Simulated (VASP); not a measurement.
# ZnSe: stress against strain

ZnSe (zinc blende, F-43m, 22.361 Å³/atom and stress up to 0.20 GPa in the relaxed cell, cube axes along x, y and z) under an equal strain ε along x and y, with z held. PBEsol in VASP (plane waves, PAW), 480 eV, 10×10×10 Γ-centred mesh, Gaussian smearing 0.05 eV; ions are relaxed, or left where forces stay under 0.02 eV/Å, within the symmetry of each cell. Stress is positive for a compressed cell.

Here s stands for strain and y for stress xx.

```
strain (%)  stress xx (GPa)
----------  ---------------
-1.50                  2.52
-1.00                  1.71
-0.50                  0.94
0.00                   0.20
0.50                  -0.50
1.00                  -1.17
1.50                  -1.81
3.00                      ?
```

Using a straight line, estimate the missing y at s = 3.00 from the other rows, showing the fit.

Means: s 0, y 0.270. About the means, the sum of products is -10.095 and the sum of squares of s is 7.0000; the slope is their ratio. Least squares gives y = 0.270 - 1.4421·s. Residuals (row less fit): 0.087, -0.002, -0.051, -0.070, -0.049, 0.002, 0.083; standard error 0.070 (degrees of freedom: 5). The slope gives the elastic constants C11 + C12 = 144 ± 3 GPa (± standard error of the fit, which holds the terms cut off). At the withheld row, y = 0.270 - 1.4421 × 3.0 = -4.056 GPa. The calculation gives -3.57 GPa, 0.486 GPa above the prediction (8.0 % of the range of y in the table). The row lies outside the fitted rows, so this is an extrapolation. From the scatter of the fitted rows alone, a prediction at this place has a standard error of 0.109 GPa, so the miss is 4.5 times that.

A polynomial of degree 2 through the 12 other runs of the series gives -3.54 there, so most of the miss is curvature that the fit leaves out. Rows are the converged runs of the series near zero and its far end, less any whose ions stayed unrelaxed beside relaxed ones; series whose fitted rows scatter by over a few per cent of the range, as at a crossing or softening among them, aren't shown in this form. Most that stay on the fit to the last digits aren't either.
